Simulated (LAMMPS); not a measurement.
Molecular dynamics of a free-standing liquid film of CdTe with 25 % of Te sites Se, 2592 atoms, at 1670 K.

Method: classical MD, pair style sw, file CdTeZnSeHgS0.sw; code LAMMPS.

```
Property                                                        Value
--------------------------------------  -----------------------------
surface tension                                       0.13 ± 0.01 N/m
excess potential energy of the surface                      0.32 J/m²
number density in the middle                               0.0278 Å⁻³
cost                                    around 6 core-minutes (rough)
```

Potential: file CdTeZnSeHgS0.sw of the LAMMPS distribution; its header cites Zhou, Ward, Martin, van Swol, Cruz-Campa, and D. Zubia, Phys. Rev. B, 88, 085309 (2013).

Errors shown are sampling errors alone. The run of 100 ps was too short to even out Se and Te across the film, so the difference between its two halves is not an equilibrium property. The vapour's mean density is about 0.00004 Å⁻³; the 0.0001 in the outermost rows comes from rounding.

| z (Å) | number density (Å⁻³), Cd | number density (Å⁻³), Te | number density (Å⁻³), Se |
|---|---|---|---|
| -37.03 | 0.0001 | 0.0000 | 0.0000 |
| -35.03 | 0.0003 | 0.0001 | 0.0000 |
| -33.03 | 0.0014 | 0.0006 | 0.0002 |
| -31.03 | 0.0046 | 0.0027 | 0.0009 |
| -29.02 | 0.0092 | 0.0061 | 0.0023 |
| -27.02 | 0.0122 | 0.0093 | 0.0032 |
| -25.02 | 0.0131 | 0.0103 | 0.0031 |
| -23.02 | 0.0131 | 0.0110 | 0.0033 |
| -21.02 | 0.0137 | 0.0106 | 0.0033 |
| -19.02 | 0.0135 | 0.0106 | 0.0037 |
| -17.02 | 0.0140 | 0.0101 | 0.0038 |
| -15.01 | 0.0137 | 0.0100 | 0.0042 |
| -13.01 | 0.0135 | 0.0098 | 0.0042 |
| -11.01 | 0.0140 | 0.0102 | 0.0043 |
| -9.010 | 0.0136 | 0.0097 | 0.0044 |
| -7.010 | 0.0140 | 0.0103 | 0.0040 |
| -5.000 | 0.0140 | 0.0098 | 0.0042 |
| -3.000 | 0.0138 | 0.0095 | 0.0044 |
| -1.000 | 0.0141 | 0.0097 | 0.0042 |
| 1.000 | 0.0137 | 0.0106 | 0.0033 |
| 3.000 | 0.0137 | 0.0107 | 0.0030 |
| 5.000 | 0.0139 | 0.0108 | 0.0033 |
| 7.010 | 0.0137 | 0.0102 | 0.0035 |
| 9.010 | 0.0139 | 0.0105 | 0.0035 |
| 11.01 | 0.0137 | 0.0109 | 0.0031 |
| 13.01 | 0.0138 | 0.0109 | 0.0031 |
| 15.01 | 0.0139 | 0.0106 | 0.0033 |
| 17.02 | 0.0139 | 0.0105 | 0.0034 |
| 19.02 | 0.0139 | 0.0107 | 0.0033 |
| 21.02 | 0.0135 | 0.0109 | 0.0032 |
| 23.02 | 0.0138 | 0.0109 | 0.0027 |
| 25.02 | 0.0131 | 0.0113 | 0.0025 |
| 27.02 | 0.0120 | 0.0095 | 0.0020 |
| 29.02 | 0.0078 | 0.0056 | 0.0011 |
| 31.03 | 0.0037 | 0.0021 | 0.0004 |
| 33.03 | 0.0011 | 0.0004 | 0.0001 |
| 35.03 | 0.0002 | 0.0000 | 0.0000 |
| 37.03 | 0.0001 | 0.0000 | 0.0000 |
| 39.03 | 0.0001 | 0.0000 | 0.0000 |
| 41.04 | 0.0001 | 0.0000 | 0.0000 |
| 43.04 | 0.0001 | 0.0000 | 0.0000 |
| 45.04 | 0.0001 | 0.0000 | 0.0000 |
| 47.04 | 0.0001 | 0.0000 | 0.0000 |
| 49.04 | 0.0001 | 0.0000 | 0.0000 |
| 51.04 | 0.0001 | 0.0000 | 0.0000 |
| 53.05 | 0.0001 | 0.0000 | 0.0000 |
| 55.05 | 0.0001 | 0.0000 | 0.0000 |
